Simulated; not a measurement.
# GaN under a change: tensor shear ε_xy = +1.43 %

Consider GaN in the zinc blende structure (space group F-43m, No. 216; a = 4.498 Å). Axes: x, y, z lie along the cube axes.

Now apply this change: tensor shear ε_xy = +1.43 % (engineering shear γ = 0.0286); the atoms relax in the strained cell.

Computed with PBEsol (PAW; 420 eV plane waves; no SOC). Γ-centred 13×13×13 mesh, Fermi–Dirac width 0.05 eV.

| quantity | base | changed | shift |
|---|---|---|---|
| volume per atom | 11.38 Å³ | 11.37 Å³ | -0.002 Å³ |
| space group | F-43m (No. 216) | Imm2 (No. 44) | – |
| energy relative to the base (free energy F) | 0 meV/atom | +4.4 meV/atom | +4.4 meV/atom |
| pressure (mean of the normal stresses, compression positive) | 0.00 GPa | 0.05 GPa | +0.043 GPa |
| band gap (direct, at Γ in both cells) | 1.70 eV | 1.59 eV | -0.11 eV |
| stress (xx, yy, zz, yz, xz, xy; compression positive) | – | (0.07, 0.07, -0.01, 0.00, 0.00, -4.34) GPa | – |

Final structure:

```
CELL_PARAMETERS angstrom
      0.03216     2.24904     2.24904
      2.24904     0.03216     2.24904
      2.28120     2.28120     0.00000
ATOMIC_POSITIONS crystal
  Ga 0.00216 0.00216 0.99784
  N  0.24784 0.24784 0.25216
```

Stability against distortions was not tested. This is not the structure that GaN has at room temperature and ambient pressure.
